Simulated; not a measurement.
Output of an unnamed-code run (abridged):

```
WARN dft: RAYON_NUM_THREADS=1 ignored (pool sized by the plan → 1); use --threads N
Pseudopotentials: kind: paw
Pseudopotential: Mn, paw, valence charge 15
Pseudopotential: Fe, paw, valence charge 16
Pseudopotential: Si, paw, valence charge 4
Crystal: 8 atoms, lattice volume = 88.839 Å³
Basis set: ecut = 420.4159175005146 eV, 1751 PW (Γ), exchange–correlation on 60×60×60 points (8 copies of the dense FFT grid, shifted against one another)
Bands: 57, of which v1, the nominal top of the filled ones, is band 39 counted from 1 (38 counted from 0)
Symmetry: 2 space group operations
Space group: P21 (ITA 4), of the structure as read, at distance tolerance 4.5e-5 Å
Magnetic group: BNS 4.7 (UNI 14), of the structure as read, at distance tolerance 4.5e-5 Å
k-points: 39 of 125 (time reversal used)
PAW frozen core: Mn, regenerated for the run's functional, and the local potential with it
PAW frozen core: Fe, regenerated for the run's functional, and the local potential with it
PAW frozen core: Si, regenerated for the run's functional, and the local potential with it
Initial density: superposition of atomic densities (chi_scale 0.1, normalization cell)
Starting moments: Σ|m| = 16 μB on 4 of 8 sites
Initial wavefunctions: pseudopotential atomic-orbital guess
Eigensolver: davidson
Functional: x = pbesol(κ = 0.804, μ = 0.12345679012345678), c = pbesol(β = 0.046)
SCF iter   1: F=—  HF=-19128.957375 eV  |F-HF|=—  |Δ(HF+E_count)|=         —  Δρ=2.45e-1 (↑2.45e-1 ↓1.45e-1)  dr2=9.07e0  dr2_m=3.03e1  M=4.854 μB ∫|m|=5.910 μB  β_m=0.30  ethr=3.10e-3  ⟨swp⟩=7.7  Hψ=18755  notcnv=0  defer=5
Mixer restart at iter 1: flushing history
all-band conjugate gradients solve this SCF's bands
preconditioner: auto → Kerker (q_TF=auto, 2.670 Å⁻¹)
spin=Collinear: Kerker preconditioning applied to the charge; magnetization (m = ρ↑ − ρ↓) channel mixes plain (no charge-response kernel on spin).
SCF iter   2: F=—  HF=-19121.906909 eV  |F-HF|=—  |Δ(HF+E_count)|=    7.05e0  Δρ=1.18e-1 (↑1.18e-1 ↓1.13e-1)  dr2=9.51e-1  dr2_m=1.06e1  M=5.762 μB ∫|m|=6.862 μB  β_m=0.47  ethr=3.10e-3  ⟨swp⟩=2.9  Hψ=8471  notcnv=0  defer=549
   [... lines left out ...]
SCF iter  21: F=—  HF=-19125.901058 eV  |F-HF|=—  |Δ(HF+E_count)|=   4.40e-7  S|Δr|=    0.00e0  Δρ=3.93e-5 (↑3.93e-5 ↓2.25e-5)  dr2=3.69e-6  dr2_m=1.14e-7  M=1.907 μB ∫|m|=2.215 μB  β_m=0.94  ethr=1.37e-9  ⟨swp⟩=1.7  Hψ=4963  notcnv=0  defer=525
SCF iter  22: F=—  HF=-19125.901058 eV  |F-HF|=—  |Δ(HF+E_count)|=   4.41e-8  S|Δr|=    0.00e0  Δρ=1.52e-5 (↑1.52e-5 ↓6.57e-6)  dr2=3.64e-7  dr2_m=2.40e-8  M=1.907 μB ∫|m|=2.214 μB  β_m=0.79  ethr=1.37e-9  ⟨swp⟩=1.1  Hψ=3969  notcnv=0  defer=525
SCF iter  23: F=—  HF=-19125.901058 eV  |F-HF|=—  |Δ(HF+E_count)|=   7.61e-9  S|Δr|=    0.00e0  Δρ=6.97e-6 (↑3.85e-6 ↓6.97e-6)  dr2=1.22e-7  dr2_m=3.09e-9  M=1.906 μB ∫|m|=2.214 μB  β_m=0.90  ethr=4.66e-10  ⟨swp⟩=1.5  Hψ=4381  notcnv=0  defer=525
SCF iter  24: F=-19125.901058 eV  HF=-19125.901058 eV  |F-HF|=8.94e-8  |Δ(HF+E_count)|=  8.51e-10  S|Δr|=    0.00e0  Δρ=5.56e-6 (↑3.74e-6 ↓5.56e-6)  dr2=9.05e-8  dr2_m=9.43e-10  M=1.906 μB ∫|m|=2.214 μB  ethr=1.28e-10  ⟨swp⟩=8.9  Hψ=14266  notcnv=0
SCF 1 converged in 24 iterations: F = -19125.901058 eV  dr2 = 9.05e-8
Crystal: 8 atoms, lattice volume = 88.839 Å³
Symmetry: 1 space group operations
k-points: 63 of 125 (time reversal used)
SCF iter   1: F=—  HF=-19131.259795 eV  |F-HF|=—  |Δ(HF+E_count)|=         —  Δρ=2.66e-1 (↑2.66e-1 ↓2.09e-1)  dr2=1.02e1  dr2_m=4.34e1  M=1.643 μB ∫|m|=3.984 μB  β_m=0.30  ethr=3.10e-3  ⟨swp⟩=6.8  Hψ=29932  notcnv=0  defer=110
Mixer restart at iter 1: flushing history
preconditioner: auto → Kerker (q_TF=auto, 2.670 Å⁻¹)
spin=Collinear: Kerker preconditioning applied to the charge; magnetization (m = ρ↑ − ρ↓) channel mixes plain (no charge-response kernel on spin).
SCF iter   2: F=—  HF=-19122.862358 eV  |F-HF|=—  |Δ(HF+E_count)|=    8.40e0  Δρ=1.54e-1 (↑1.54e-1 ↓1.51e-1)  dr2=1.00e0  dr2_m=1.87e1  M=1.776 μB ∫|m|=4.415 μB  β_m=0.53  ethr=3.10e-3  ⟨swp⟩=3.2  Hψ=14157  notcnv=0  defer=1276
SCF iter   3: F=—  HF=-19126.801752 eV  |F-HF|=—  |Δ(HF+E_count)|=    3.94e0  Δρ=9.08e-2 (↑9.08e-2 ↓6.35e-2)  dr2=1.37e0  dr2_m=4.51e0  M=1.291 μB ∫|m|=2.743 μB  β_m=0.59  ethr=1.28e-3  ⟨swp⟩=3.0  Hψ=14310  notcnv=0  defer=1277
SCF iter   4: F=—  HF=-19126.172277 eV  |F-HF|=—  |Δ(HF+E_count)|=   6.29e-1  Δρ=3.29e-2 (↑1.98e-2 ↓3.29e-2)  dr2=1.41e0  dr2_m=3.10e-1  M=1.225 μB ∫|m|=1.715 μB  β_m=0.63  ethr=1.28e-3  ⟨swp⟩=2.8  Hψ=14217  notcnv=0  defer=1316
SCF iter   5: F=—  HF=-19125.780055 eV  |F-HF|=—  |Δ(HF+E_count)|=   3.92e-1  Δρ=1.76e-2 (↑1.76e-2 ↓9.66e-3)  dr2=1.74e-1  dr2_m=1.25e-1  M=1.293 μB ∫|m|=1.522 μB  β_m=0.74  ethr=1.28e-3  ⟨swp⟩=2.6  Hψ=11266  notcnv=0  defer=1310
SCF iter   6: F=—  HF=-19125.815103 eV  |F-HF|=—  |Δ(HF+E_count)|=   3.50e-2  Δρ=1.63e-2 (↑6.11e-3 ↓1.63e-2)  dr2=3.39e-1  dr2_m=3.08e-2  M=1.439 μB ∫|m|=1.638 μB  β_m=0.87  ethr=2.24e-4  ⟨swp⟩=2.2  Hψ=11831  notcnv=0  defer=1339
   [... lines left out ...]
Absolute magnetization: 2.2139 μB (∫|ρ↑−ρ↓|, with the PAW one-centre terms)
Free energy (F): -19125.901058 eV
Fermi energy:    16.465209 eV
Step filling:    the computed levels leave a gap of 0.0155 eV = 0.2 smearing widths
   [... lines left out ...]
--- Stress (GPa, compression-positive) ---
       -3.909448       0.000000       0.669260
        0.000000      -3.415258       0.000000
        0.669259       0.000000      -5.361816
  P = ⅓ Tr σ = -4.2288 GPa (-42.288 kbar)
  The stress holds the Pulay correction. Without it, at fixed plane waves, as pw.x and ABINIT print it: P = -4.3780 GPa
--- Band table (eV; the first three rows and the last of 78) ---
  k-point 0 ↑: bands = ["-70.1312", "-70.1223", "-62.5485", "-62.5277", "-36.4664", "-36.4551", "-36.3614", "-36.3226", "-36.3010", "-36.2946", "-31.5377", "-31.4998", "-31.4529", "-31.4323", "-31.4169", "-31.4037", "3.2462", "8.4723", "8.5070", [...]
  k-point 1 ↑: bands = ["-70.1312", "-70.1223", "-62.5485", "-62.5277", "-36.4666", "-36.4549", "-36.3614", "-36.3227", "-36.3010", "-36.2946", "-31.5375", "-31.4997", "-31.4530", "-31.4327", "-31.4168", "-31.4038", "3.5400", "7.2139", "8.7250", [...]
  k-point 2 ↑: bands = ["-70.1312", "-70.1223", "-62.5485", "-62.5277", "-36.4669", "-36.4548", "-36.3614", "-36.3230", "-36.3011", "-36.2944", "-31.5372", "-31.4996", "-31.4532", "-31.4334", "-31.4167", "-31.4039", "4.3917", "5.6978", "9.1701", [...]
  k-point 38 ↓: bands = ["-69.8432", "-69.8405", "-61.7357", "-61.7292", "-36.2746", "-36.2654", "-36.0213", "-36.0207", "-35.9788", "-35.9747", "-30.8375", "-30.8165", "-30.6352", "-30.6299", "-30.5552", "-30.5482", "5.7016", "6.5413", "7.5266", [...]
```

The structure:

```
CELL_PARAMETERS angstrom
      4.46167     0.00000     0.00000
      0.00000     4.44307     0.00000
     -0.02943     0.00000     4.48149
ATOMIC_POSITIONS crystal
  Mn 0.63065 0.63740 0.60659
  Mn 0.36935 0.13740 0.39341
  Fe 0.86030 0.36145 0.11474
  Fe 0.13970 0.86145 0.88526
  Si 0.14898 0.65801 0.40165
  Si 0.85102 0.15801 0.59835
  Si 0.33697 0.34318 0.91004
  Si 0.66303 0.84318 0.08996
```
Moments meant for the start (each program seeds them in its own way; μB, in the order of the atoms Mn Mn Fe Fe Si Si Si Si): 4.0 4.0 4.0 4.0 0.0 0.0 0.0 0.0.

Task: Reconstruct the input of this run.

Result: Other spellings and defaults could give the same log, and not every line can be read from it. The input that was run (DFT, PBEsol, plane waves, PAW files made with PBE):

Unnamed-code input:
```yaml
# MnFeSi2
crystal:
  lattice:
    - [4.461670, 0.000000, 0.000000]
    - [0.000000, 4.443070, 0.000000]
    - [-0.029433, 0.000000, 4.481493]
  atoms:
    - { symbol: Mn, position: [0.630650, 0.637400, 0.606590], spin: 4.0 }
    - { symbol: Mn, position: [0.369350, 0.137400, 0.393410], spin: 4.0 }
    - { symbol: Fe, position: [0.860300, 0.361450, 0.114740], spin: 4.0 }
    - { symbol: Fe, position: [0.139700, 0.861450, 0.885260], spin: 4.0 }
    - { symbol: Si, position: [0.148980, 0.658010, 0.401650] }
    - { symbol: Si, position: [0.851020, 0.158010, 0.598350] }
    - { symbol: Si, position: [0.336970, 0.343180, 0.910040] }
    - { symbol: Si, position: [0.663030, 0.843180, 0.089960] }
basis:
  ecutwfc: 30.9 Ry
kpoints:
  mp_grid: { grid: [5, 5, 5] }
hamiltonian:
  xc: pbesol
  pseudopotentials: { paw: { folder: ./paw }, kind: paw }
magnetization:
  spin_polarized: true
scf:
  occupations: { method: cold, width: 0.0073 Ry }
output:
  forces: true
  eigenvalues: true
  stress: true
```

The starting cell comes from a database of computed structures (which also holds hypothetical and non-ambient phases and stackings), without a prior relaxation at this level. The moments shrank to a small part of their start, a low-spin state that need not be the lowest. With a pressure of about -4 GPa the cell is away from its equilibrium volume at this level. The unnamed code's pressure includes its estimate of the finite-basis (Pulay) stress.

The unnamed code is an electronic-structure program.
